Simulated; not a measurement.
PbSe, response to strain

The reference is PbSe in the rock salt structure (space group Fm-3m, No. 225; a = 6.218 Å). Axes: x, y, z lie along the cube axes.

Strains are applied to the cell and any free atomic positions relax.

The values are results of PBE, PAW, 420 eV (no SOC), not measurements.

Notes on the quantities. pressure: mean of the normal stresses, compression positive; energy relative to the base: free energy F.

```csv
case,band gap,pressure,energy relative to the base
base,0.43 eV,-0.01 GPa,0 meV/atom
uniaxial strain ε_zz = −3.00 %,___,___,___
uniaxial strain ε_zz = −2.50 %,0.34 eV,1.33 GPa,+7.5 meV/atom
uniaxial strain ε_zz = −2.00 %,0.36 eV,1.03 GPa,+4.7 meV/atom
uniaxial strain ε_zz = −0.50 %,0.42 eV,0.23 GPa,+0.3 meV/atom
uniaxial strain ε_zz = +0.50 %,0.45 eV,-0.24 GPa,+0.3 meV/atom
uniaxial strain ε_zz = +1.00 %,0.46 eV,-0.45 GPa,+1.0 meV/atom
uniaxial strain ε_zz = +1.50 %,0.47 eV,-0.65 GPa,+2.3 meV/atom
uniaxial strain ε_zz = +2.00 %,0.48 eV,-0.84 GPa,+4.0 meV/atom
uniaxial strain ε_zz = +2.50 %,0.49 eV,-1.02 GPa,+6.1 meV/atom
```

Problem. Some entries are withheld; estimate them.

Solution. 
- uniaxial strain ε_zz = −3.00 %, band gap: 0.31 eV
- uniaxial strain ε_zz = −3.00 %, pressure: 1.65 GPa
- uniaxial strain ε_zz = −3.00 %, energy relative to the base: +11 meV/atom

With Pb present, leaving out spin-orbit coupling can change the band edges. Whether these cells are dynamically stable was not tested.
